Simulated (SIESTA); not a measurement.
Worked example: self-consistent single point of Cu₃Au (Pm-3m, 4 atoms in the cell) in SIESTA.

Method: LDA PW92, numerical atomic orbitals DZP, PseudoDojo LDA standard norm-conserving potentials (rewritten from UPF to PSML) (SIESTA).

```
CELL_PARAMETERS angstrom
      3.80711     0.00000     0.00000
      0.00000     3.80711     0.00000
      0.00000     0.00000     3.80711
ATOMIC_POSITIONS crystal
  Cu 0.00000 0.50000 0.50000
  Cu 0.50000 0.00000 0.50000
  Cu 0.50000 0.50000 0.00000
  Au 0.00000 0.00000 0.00000
```

Reference input (self-consistent single point, DFT, GGA PBE, numerical atomic orbitals DZP, PseudoDojo PBE standard norm-conserving potentials (rewritten from UPF to PSML)): XC.functional = GGA; XC.authors = PBE; potentials = PseudoDojo PBE standard; PAO.BasisSize = DZP; PAO.EnergyShift = 0.01 Ry; MeshCutoff = 300 Ry; kgrid.MonkhorstPack = 9 9 9; OccupationFunction = MP; OccupationMPOrder = 0; ElectronicTemperature = 272 meV; MaxSCFIterations = 150; SCF.Mixer.Method = Broyden. This run's input differs from it in these lines:

```diff
@@ -1,2 +1,2 @@
-# files in the folder: Cu.psml Au.psml (PseudoDojo PBE standard)
+# files in the folder: Cu.psml Au.psml (PseudoDojo LDA standard)
 SystemName  Cu3Au
@@ -24,4 +24,4 @@
 
-XC.functional                GGA
-XC.authors                   PBE
+XC.functional                LDA
+XC.authors                   PW92
 PAO.BasisSize                DZP
```

The program printed (abridged):

```
        iscf     Eharris(eV)        E_KS(eV)     FreeEng(eV)     dDmax    Ef(eV) dHmax(eV)
   scf:    1   -19279.859945   -19412.594989   -19412.741090  4.116078  2.866802 32.792235
   scf:    2   -19486.891775   -19455.808490   -19455.887238  1.542063  0.990375 17.348151
   scf:    3   -19483.776785   -19473.447875   -19473.488965  1.104414 -0.608335  9.146902
   scf:    4   -19477.669928   -19476.575612   -19476.608846  0.587031 -1.462952  1.319829
   scf:    5   -19476.657655   -19476.634665   -19476.668761  0.059001 -1.473012  0.163353
   [... 3 lines left out ...]
   scf:    9   -19476.643444   -19476.635647   -19476.669977  0.020133 -1.537833  0.247702
   scf:   10   -19476.640864   -19476.639067   -19476.673641  0.015963 -1.532834  0.067223
   scf:   11   -19476.639234   -19476.639262   -19476.673928  0.005937 -1.530989  0.000357
   scf:   12   -19476.639262   -19476.639262   -19476.673928  0.000009 -1.531047  0.000372
SCF Convergence by DM+H criterion
max |DM_out - DM_in|         :     0.0000088265
max |H_out - H_in|      (eV) :     0.0003724912
SCF cycle converged after 12 iterations

Using DM_out to compute the final energy and forces

siesta: E_KS(eV) =           -19476.6393

siesta: E_KS - E_eggbox =    -19476.6393

siesta: Atomic forces (eV/Ang):
     1   -0.000000   -0.000000    0.000000
     2   -0.000000    0.000000    0.000000
     3   -0.000000   -0.000000    0.000000
     4   -0.000000    0.000000   -0.000000
   Tot   -0.000000   -0.000000    0.000000
   Max    0.000000
   Res    0.000000    sqrt( Sum f_i^2 / 3N )
   Max    0.000000    constrained

Stress tensor Voigt[x,y,z,yz,xz,xy] (kbar):      152.66      152.66      152.66        0.00        0.00        0.00
(Free)E + p*V (eV/cell)   -19481.9316
   [... lines left out ...]
siesta: FreeEng =    -19476.673928
   [... lines left out ...]
siesta:     0.095282    0.000000    0.000000
siesta:     0.000000    0.095282   -0.000000
siesta:     0.000000    0.000000    0.095282

siesta: Cell volume =         55.180538 Ang**3

siesta: Pressure (static):
siesta:                Solid            Molecule  Units
siesta:          -0.00103775         -0.00103775  Ry/Bohr**3
siesta:          -0.09528208         -0.09528208  eV/Ang**3
siesta:        -152.65871973       -152.65871973  kBar
```

The run converged in 12 iterations. Against the reference run the pressure goes from -2.50 to -15.27 GPa.

The starting cell comes from a database of computed structures (which also holds hypothetical and non-ambient phases and stackings), without a prior relaxation at this level. Its lattice was rescaled by a random factor within 2.5 % of one. Spin polarisation is off. Values carry the incompleteness of an atom-centred basis. With a pressure of about -15 GPa the cell is away from its equilibrium volume at this level.

Cost on one core of a shared machine: roughly 40 s.
